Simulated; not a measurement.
Mg2Si under load (space group I4/mmm), r2SCAN with spin-orbit coupling, rigid bands. Condition of this run: biaxial stress xx = yy = 1 GPa (compression positive) (the target of the relaxation). Band gap 0.39 eV, N_c = 8.71e18 cm⁻³ and N_v = 3.16e19 cm⁻³ at 300 K, conductivity masses along x (a = (0.00, 3.15, 3.18) Å; b = (3.15, 0.00, 3.18) Å; c = (3.15, 3.15, 0.00) Å) of 0.310 mₑ (electrons) and 0.395 mₑ (holes). Take k_BT = 0.02585 eV.

### Question
What thermal injection velocity √(2k_BT/πm) limits a ballistic channel along the direction named?

### Answer
9.66e6 cm/s for electrons and 8.56e6 cm/s for holes, a ratio of √(m_h/m_e) = 1.13, for dilute carriers.

### Question
What built-in voltage has an abrupt junction with N_A = 1e17 and N_D = 1e17 cm⁻³, all dopants ionised?

### Answer
V_bi = E_g/e − (k_BT/e) ln(N_c N_v/(N_A N_D)) = 0.39 − 0.02585 × 10.22 = 0.13 V, for the computed gap.

### Question
A film of it is 5 nm thick, with its normal along the direction named. Estimate the confinement energies in an infinite well.

### Answer
ħ²π²/(2m t²) = 0.376 eV·nm²/(m/mₑ × t²) gives 48.5 meV for electrons and 38.1 meV for holes, so the gap would widen to about 0.48 eV. Finite barriers and nonparabolic bands lower this, and with several valleys or bands the heaviest mass along the normal sets the lowest level, not this average.

Rigid bands with the computed gap; masses take one relaxation time for all states.
